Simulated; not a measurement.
Cell and atoms of liquid or glassy (it is in mid-quench) Ge₅₄Se₁₀₈: The frame is taken from the quench, at a set temperature of 585 K (mean kinetic temperature of the ramp that ends there 608 K), run with the CHGNet potential and a short-range wall. The volume is set by the preparation, not predicted. It is a model cell: composition and starting density were chosen by hand, and all elements were melted together. Levels lie close to the Fermi energy in this frame, and no moments were tried. The stretch lasted under a few ps.

```
CELL_PARAMETERS angstrom
     16.85085     0.00000     0.00000
      0.00000    16.85085     0.00000
      0.00000     0.00000    16.85085
ATOMIC_POSITIONS crystal
  Ge 0.42099 0.89914 0.98979
  Ge 0.74828 0.06812 0.60921
  Ge 0.83109 0.32328 0.90656
  Ge 0.58108 0.81998 0.94025
  Ge 0.08517 0.46191 0.49806
  Ge 0.70839 0.13589 0.96283
  Ge 0.20145 0.91999 0.48541
  Ge 0.13138 0.56714 0.07810
  Ge 0.17370 0.67214 0.78770
  Ge 0.40916 0.27857 0.60302
  Ge 0.71322 0.89214 0.61178
  Ge 0.89639 0.04032 0.24370
  Ge 0.25287 0.94049 0.05160
  Ge 0.03379 0.52300 0.82019
  Ge 0.74679 0.69763 0.97148
  Ge 0.84442 0.72494 0.36761
  Ge 0.76312 0.53429 0.19109
  Ge 0.80332 0.48092 0.74654
  Ge 0.13085 0.47462 0.68342
  Ge 0.47680 0.60733 0.58596
  Ge 0.36597 0.58334 0.95297
  Ge 0.82901 0.18037 0.44122
  Ge 0.96970 0.75185 0.23083
  Ge 0.66632 0.76595 0.29386
  Ge 0.58932 0.33791 0.18474
  Ge 0.36730 0.30023 0.81915
  Ge 0.41074 0.76019 0.29093
  Ge 0.81683 0.39093 0.53513
  Ge 0.34936 0.08609 0.51547
  Ge 0.99537 0.55687 0.36191
  Ge 0.48314 0.15418 0.39161
  Ge 0.58450 0.38901 0.57907
  Ge 0.22584 0.27538 0.26306
  Ge 0.06701 0.74157 0.45290
  Ge 0.91405 0.86766 0.57187
  Ge 0.01042 0.11481 0.37832
  Ge 0.98400 0.09845 0.72308
  Ge 0.36339 0.84990 0.61845
  Ge 0.53320 0.95400 0.30266
  Ge 0.44068 0.37949 0.35807
  Ge 0.42824 0.51524 0.72890
  Ge 0.09082 0.11842 0.89012
  Ge 0.42228 0.75062 0.48690
  Ge 0.44042 0.88499 0.12555
  Ge 0.75290 0.78515 0.77661
  Ge 0.03087 0.68591 0.69203
  Ge 0.49864 0.22174 0.91507
  Ge 0.78169 0.38443 0.28845
  Ge 0.40600 0.27406 0.11365
  Ge 0.75860 0.95972 0.05252
  Ge 0.26242 0.58424 0.22547
  Ge 0.14445 0.77925 0.12104
  Ge 0.82407 0.48736 0.99458
  Ge 0.04793 0.11834 0.06630
  Se 0.05393 0.24514 0.12621
  Se 0.14499 0.53048 0.92791
  Se 0.66724 0.06092 0.08269
  Se 0.03236 0.01076 0.27698
  Se 0.15481 0.62183 0.64984
  Se 0.11758 0.88744 0.03572
  Se 0.35492 0.45373 0.23804
  Se 0.27107 0.50935 0.03436
  Se 0.84424 0.92198 0.17670
  Se 0.66556 0.84507 0.05214
  Se 0.72175 0.76057 0.63815
  Se 0.98620 0.61476 0.21909
  Se 0.64078 0.85724 0.80715
  Se 0.78677 0.70337 0.23267
  Se 0.71246 0.26936 0.23773
  Se 0.21180 0.76694 0.48250
  Se 0.49586 0.09045 0.53431
  Se 0.96469 0.13941 0.94809
  Se 0.25593 0.13760 0.22252
  Se 0.50469 0.69628 0.95133
  Se 0.58584 0.01465 0.42608
  Se 0.86252 0.91038 0.70211
  Se 0.51686 0.00653 0.17500
  Se 0.31231 0.65903 0.34390
  Se 0.26265 0.42384 0.33551
  Se 0.71604 0.18039 0.52076
  Se 0.45311 0.35749 0.92351
  Se 0.94601 0.13387 0.51362
  Se 0.15690 0.08263 0.44835
  Se 0.26882 0.69102 0.12250
  Se 0.27294 0.88196 0.73613
  Se 0.53635 0.24394 0.65173
  Se 0.19086 0.07352 0.10517
  Se 0.49319 0.21661 0.22335
  Se 0.88485 0.61516 0.99057
  Se 0.53686 0.95278 0.92274
  Se 0.26483 0.97635 0.59481
  Se 0.31688 0.58101 0.82173
  Se 0.51905 0.44737 0.26385
  Se 0.95412 0.63867 0.81071
  Se 0.87120 0.59767 0.43698
  Se 0.09999 0.79103 0.77844
  Se 0.42241 0.88988 0.37993
  Se 0.88765 0.11773 0.12743
  Se 0.39149 0.78220 0.91859
  Se 0.23411 0.99409 0.37466
  Se 0.30693 0.17730 0.62007
  Se 0.10817 0.98512 0.83030
  Se 0.71909 0.75487 0.43441
  Se 0.63427 0.99668 0.65942
  Se 0.93144 0.80512 0.11031
  Se 0.92890 0.36900 0.00112
  Se 0.41677 0.17246 0.79627
  Se 0.88425 0.85938 0.82932
  Se 0.04668 0.90442 0.50171
  Se 0.04484 0.38005 0.89934
  Se 0.35098 0.38052 0.71032
  Se 0.32021 0.00700 0.95185
  Se 0.53273 0.67162 0.23732
  Se 0.52380 0.60532 0.77673
  Se 0.12391 0.58564 0.42485
  Se 0.34693 0.56399 0.61480
  Se 0.89482 0.30071 0.60310
  Se 0.29419 0.74726 0.72526
  Se 0.66262 0.90722 0.27810
  Se 0.91117 0.72393 0.60401
  Se 0.77651 0.52091 0.62305
  Se 0.68381 0.55274 0.04651
  Se 0.95661 0.81755 0.35351
  Se 0.06676 0.19954 0.75837
  Se 0.51884 0.38321 0.06334
  Se 0.68634 0.39678 0.46625
  Se 0.34614 0.19755 0.40043
  Se 0.01332 0.41415 0.38668
  Se 0.94327 0.40332 0.79919
  Se 0.78013 0.01310 0.92331
  Se 0.12127 0.51341 0.20175
  Se 0.79242 0.08881 0.32213
  Se 0.06092 0.68043 0.04697
  Se 0.97217 0.20890 0.22757
  Se 0.85300 0.42840 0.16792
  Se 0.09541 0.25064 0.31047
  Se 0.51034 0.70811 0.68539
  Se 0.74691 0.65784 0.84246
  Se 0.87089 0.31129 0.38510
  Se 0.49289 0.63610 0.44813
  Se 0.03581 0.96395 0.70765
  Se 0.41613 0.40459 0.50642
  Se 0.10647 0.76589 0.25612
  Se 0.22502 0.16864 0.93945
  Se 0.76886 0.96289 0.50394
  Se 0.70201 0.50753 0.31835
  Se 0.83687 0.10114 0.72688
  Se 0.29643 0.87878 0.17257
  Se 0.51530 0.83789 0.58541
  Se 0.76141 0.35635 0.67832
  Se 0.99971 0.47083 0.63236
  Se 0.44110 0.15651 0.02124
  Se 0.17572 0.39448 0.57351
  Se 0.61582 0.17993 0.85204
  Se 0.73538 0.43937 0.87585
  Se 0.27095 0.32123 0.12821
  Se 0.57224 0.36048 0.72009
  Se 0.77249 0.24907 0.01066
  Se 0.23200 0.29947 0.90577
  Se 0.48118 0.72838 0.12141
  Se 0.58798 0.53345 0.60878
  Se 0.53226 0.28673 0.41398
```

Computed with PBE, scalar-relativistic without spin-orbit coupling, PAW (unnamed code default set, large-core Se) (plane waves to 420 eV). Sampling: the zone centre alone; Fermi-Dirac width 0.05 eV; no spin polarisation. One k-point is coarse where levels lie close to the Fermi energy, as here: forces can move by some tenths of an eV/Å on a denser mesh.

Q: What static pressure (without the ions' kinetic part) does the frame have on this sampling and cutoff?

A: 1.63 GPa

Q: Give the forces on the atoms.

A: 
```tsv
atom	Fx	Fy	Fz
Ge1	-0.07	1.63	-2.06
Ge2	0.49	0.39	-0.45
Ge3	0.12	-0.27	-1.77
Ge4	1.59	0.87	-0.89
Ge5	-1.13	0.76	0.89
Ge6	-0.33	-0.86	-0.16
Ge7	-1.50	-2.05	0.11
Ge8	1.20	-0.23	-1.39
Ge9	1.08	-0.29	0.78
Ge10	-1.32	1.13	-0.34
Ge11	0.19	0.89	0.08
Ge12	0.68	-0.55	-0.34
Ge13	-1.44	0.63	1.09
Ge14	0.23	-0.27	-0.05
Ge15	0.67	-0.61	2.41
Ge16	-0.91	-0.83	0.53
Ge17	-0.66	1.30	-0.89
Ge18	1.44	-0.73	1.85
Ge19	0.14	0.12	1.15
Ge20	-0.26	0.57	-0.65
Ge21	0.39	-0.14	0.37
Ge22	0.56	-0.39	-0.74
Ge23	0.01	0.13	-0.30
Ge24	-0.21	-0.82	0.44
Ge25	-0.67	-0.62	1.01
Ge26	-0.97	-0.30	1.25
Ge27	-0.85	0.04	-0.59
Ge28	-0.61	1.21	-0.62
Ge29	-0.74	0.37	-0.66
Ge30	-0.74	0.40	0.04
Ge31	0.20	-0.08	-0.57
Ge32	-0.61	0.40	-1.04
Ge33	0.56	0.19	-0.09
Ge34	0.55	0.59	1.02
Ge35	0.66	-0.58	-0.42
Ge36	1.56	0.39	-0.06
Ge37	-0.99	-0.62	-0.53
Ge38	0.07	-0.29	-0.43
Ge39	-0.54	-0.23	1.35
Ge40	-0.70	-0.73	0.95
Ge41	-1.15	-0.27	0.63
Ge42	0.00	0.27	-1.60
Ge43	-0.47	1.49	0.21
Ge44	0.08	-0.47	2.36
Ge45	0.72	-0.37	0.94
Ge46	-1.21	0.88	0.25
Ge47	-0.58	-0.21	-0.69
Ge48	-0.27	-0.44	-0.04
Ge49	1.58	-0.26	0.05
Ge50	-0.49	-0.14	-0.06
Ge51	0.26	0.22	0.12
Ge52	0.52	-1.53	0.13
Ge53	-0.79	0.58	0.27
Ge54	-1.26	-0.93	0.43
Se55	0.66	1.04	-1.07
Se56	-0.02	-0.13	0.17
Se57	-0.48	1.31	0.27
Se58	-0.63	-0.52	0.06
Se59	-0.11	-0.17	-0.79
Se60	0.34	0.26	-0.36
Se61	-0.49	0.78	-0.26
Se62	0.06	0.05	-0.34
Se63	-0.45	-0.44	-0.43
Se64	0.39	-0.51	0.74
Se65	0.13	-1.47	-0.36
Se66	-0.79	-1.30	0.65
Se67	-0.69	0.23	0.64
Se68	0.26	-0.02	0.11
Se69	-0.55	0.35	-0.12
Se70	-0.01	0.69	-0.19
Se71	0.44	-0.01	-0.07
Se72	0.09	0.03	-0.57
Se73	0.51	-0.81	0.01
Se74	-0.82	-0.02	-0.34
Se75	-0.17	0.10	-0.35
Se76	-0.47	1.28	-0.32
Se77	-0.97	-0.04	-0.48
Se78	-0.18	-0.09	-0.10
Se79	-0.12	-0.51	-0.14
Se80	-0.76	0.02	0.56
Se81	-0.01	0.07	-0.88
Se82	-0.34	-0.04	0.27
Se83	-0.78	0.81	0.10
Se84	-0.47	0.23	-0.28
Se85	0.04	0.38	0.50
Se86	0.93	-1.11	-0.15
Se87	0.31	0.00	0.55
Se88	0.00	1.12	-0.73
Se89	0.04	-0.11	-0.06
Se90	-1.04	0.21	0.26
Se91	0.73	0.54	0.68
Se92	-0.03	-0.63	-0.33
Se93	1.16	0.51	-0.57
Se94	-0.07	0.06	-0.24
Se95	0.88	0.39	-0.89
Se96	-1.12	0.52	-0.66
Se97	0.27	-0.65	-0.21
Se98	0.70	0.55	-0.38
Se99	-0.18	-0.84	-0.35
Se100	0.07	0.11	-1.11
Se101	0.36	0.33	0.05
Se102	0.49	-0.11	0.28
Se103	0.17	0.03	-0.23
Se104	-0.53	0.15	0.53
Se105	0.34	0.25	-0.70
Se106	0.82	0.52	0.23
Se107	0.07	0.16	0.74
Se108	-0.84	-1.03	-0.52
Se109	0.09	-0.02	0.07
Se110	-0.45	-1.05	1.06
Se111	-0.42	-0.43	-1.39
Se112	0.70	-0.99	-0.19
Se113	0.49	0.15	0.45
Se114	1.12	-0.50	1.57
Se115	-0.06	-0.05	0.12
Se116	0.12	-0.02	-0.01
Se117	-0.66	-0.53	0.93
Se118	0.35	-0.62	0.31
Se119	0.61	0.17	0.02
Se120	1.19	-0.37	0.23
Se121	-0.40	1.77	-2.11
Se122	0.66	-0.02	0.34
Se123	-1.28	0.48	0.36
Se124	0.34	0.20	0.54
Se125	-0.26	-0.70	0.64
Se126	0.07	-0.44	0.23
Se127	-0.71	-0.32	0.22
Se128	0.07	0.13	-0.67
Se129	0.09	0.52	-0.75
Se130	0.55	0.32	-0.75
Se131	0.48	-0.96	0.76
Se132	-0.15	0.35	1.04
Se133	-0.75	1.48	0.08
Se134	-0.43	0.52	0.51
Se135	0.29	-0.30	0.10
Se136	-0.75	0.10	1.29
Se137	-0.22	1.46	-0.81
Se138	-0.38	-0.83	-2.43
Se139	-0.15	-0.03	0.14
Se140	0.60	-0.22	-0.22
Se141	0.33	0.54	0.37
Se142	0.30	-0.43	0.53
Se143	1.31	0.84	0.08
Se144	-0.48	-0.08	0.31
Se145	0.28	-0.17	-0.01
Se146	0.20	-0.89	0.22
Se147	0.21	0.48	-0.05
Se148	0.83	0.52	-0.56
Se149	-0.11	0.00	-0.25
Se150	0.77	-1.92	0.03
Se151	-0.35	0.51	-1.40
Se152	-0.28	0.16	0.77
Se153	1.45	-0.77	-0.55
Se154	0.70	-0.48	0.55
Se155	-0.41	0.30	0.57
Se156	-0.15	-0.12	-0.44
Se157	0.18	0.25	0.73
Se158	-0.17	-0.09	1.22
Se159	0.63	0.38	-0.74
Se160	0.42	0.34	0.15
Se161	1.13	-0.27	0.17
Se162	1.21	-0.15	0.55
```
(forces in eV/Å)
